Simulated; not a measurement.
N on the 1x1 (10-10) surface of wurtzite ZnO (cut with top plane O + Zn), one in a 2x1 cell, energies for each (34.7 Å²). Energies are against ½ N2(g), without zero-point or thermal terms; each row is named by its start (#2, #3: further inequivalent places of a kind).

Level of theory: PBE (plane waves to 420 eV, PAW).

Model: 33-atom slab, 9.4 Å thick at the start under the adsorbate (thin: gaps and levels are the slab's own), 3x4x1 mesh, Fermi-Dirac 0.01 eV, dipole correction, 16 atoms held, the rest relaxed; each run with such symmetry as its start has; spin-polarised, no spin-orbit, no U, no dispersion correction.

A negative adsorption energy means that the adsorbate is more stable on the surface than in its reference. Heights count from the host atoms within 0.3 Å of the top one. Moments of ungapped slabs depend on the mesh.

```csv
starting site,E_ads (eV),height (Å),nearest host atom (Å),bonded to,change of the vacuum step (eV),lateral drift (Å),moment (μB)
top O (the adsorbate broke or entered a bond of the host),3.57,1.05,O 1.38,O + Zn,0.46,0.5,1.2
top Zn,4.93,1.83,Zn 2.01,Zn,0.33,0.9,3.0
top Zn #2,5.00,1.37,Zn 2.06,2 Zn,0.52,2.5,3.0
over O at depth 0.9 Å (the adsorbate broke or entered a bond of the host),3.80,-0.01,O 1.40,O + 2 Zn,-0.24,0.1,1.0
hollow O-O-Zn-Zn-Zn,5.00,1.37,Zn 2.06,2 Zn,0.54,1.0,2.9
hollow beside O (the adsorbate broke or entered a bond of the host),3.57,1.05,O 1.38,O + Zn,0.45,0.8,1.2
bridge Zn-Zn (span 3.3 Å) (the adsorbate broke or entered a bond of the host),3.80,0.00,O 1.40,O + 2 Zn,-0.23,0.7,1.0
bridge Zn-Zn (span 3.3 Å) #2,4.93,1.83,Zn 2.01,Zn,0.33,0.9,3.0
```
